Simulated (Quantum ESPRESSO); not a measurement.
Quantum ESPRESSO run on TiB₂ (P6mm, 3 atoms in the cell): self-consistent single point.

Method: PBE, PseudoDojo stringent norm-conserving (PBE) pseudopotentials (plane waves; Quantum ESPRESSO 7.5).

```xyz
3
Lattice="3.0149 0.0000 0.0000 -1.5074 2.6109 0.0000 0.0000 0.0000 3.2138" Properties=species:S:1:pos:R:3 pbc="T T T"
Ti     0.0000     0.0000     0.0500
B      0.0000     1.7406     1.6069
B      1.5074     0.8703     1.6069
```

Reference input (self-consistent single point, DFT, PBE, plane waves, PseudoDojo stringent norm-conserving (PBE) pseudopotentials): ecutwfc = 85 Ry; occupations = smearing; smearing = fermi-dirac; degauss = 0.0073499 Ry; potentials = {Ti: Ti.upf, B: B.upf}; K_POINTS = automatic 9 9 7 0 0 0; conv_thr = 1e-11 Ry. This run's input differs from it in these lines:

```diff
@@ -17,3 +17,3 @@
   smearing = 'fermi-dirac',
-  degauss = 0.0073499,
+  degauss = 0.02205,
 /
@@ -30,3 +30,3 @@
 K_POINTS {automatic}
-9 9 7  0 0 0
+20 20 16  0 0 0
```

Log, with long lists cut:

```
     Self-consistent Calculation

     iteration #  1     ecut=    85.00 Ry     beta= 0.70

     total energy              =    -130.48550913 Ry
     estimated scf accuracy    <       0.44495963 Ry

     iteration #  2     ecut=    85.00 Ry     beta= 0.70

     total energy              =    -130.38921624 Ry
     estimated scf accuracy    <       1.52024267 Ry

     iteration #  3     ecut=    85.00 Ry     beta= 0.70

     total energy              =    -130.71144790 Ry
     estimated scf accuracy    <       0.01873226 Ry

   [... 8 blocks of this kind left out ...]

     iteration # 12     ecut=    85.00 Ry     beta= 0.70

     total energy              =    -130.71286915 Ry
     estimated scf accuracy    <          2.5E-10 Ry

     iteration # 13     ecut=    85.00 Ry     beta= 0.70
     End of self-consistent calculation

     Number of k-points >= 100: set verbosity='high' to print the bands.

     the Fermi energy is    15.3567 ev

!    total energy              =    -130.71286915 Ry
     estimated scf accuracy    <          1.2E-12 Ry
     smearing contrib. (-TS)   =      -0.01171893 Ry
     internal energy E=F+TS    =    -130.70115022 Ry

     convergence has been achieved in  13 iterations

     Forces acting on atoms (cartesian axes, Ry/au):

     atom    1 type  1   force =     0.00000000    0.00000000   -0.02899757
     atom    2 type  2   force =     0.00000000    0.00000000    0.01449878
     atom    3 type  2   force =     0.00000000   -0.00000000    0.01449878

     Total force =     0.035515     Total SCF correction =     0.000000

          total   stress  (Ry/bohr**3)                   (kbar)     P=       48.59
   0.00036994  -0.00000000   0.00000000           54.42       -0.00        0.00
  -0.00000000   0.00036994   0.00000000           -0.00       54.42        0.00
   0.00000000   0.00000000   0.00025104            0.00        0.00       36.93

   JOB DONE.
```

The run converged in 13 iterations. Against the reference run the free energy falls by 20.8 meV/atom, the pressure goes from 4.20 to 4.86 GPa and the largest force hardly changes (0.755 to 0.746 eV/Å). The full log also holds: “c_bands:  1 eigenvalues not converged”.

The starting cell has typed, rounded lattice constants, without a prior relaxation at this level. Its lattice was rescaled by up to half a per cent. One atom was moved a little off its site on purpose. Spin polarisation is off. With a pressure of about 5 GPa the cell is away from its equilibrium volume at this level.

Cost on one core of a shared machine: roughly 3 min.
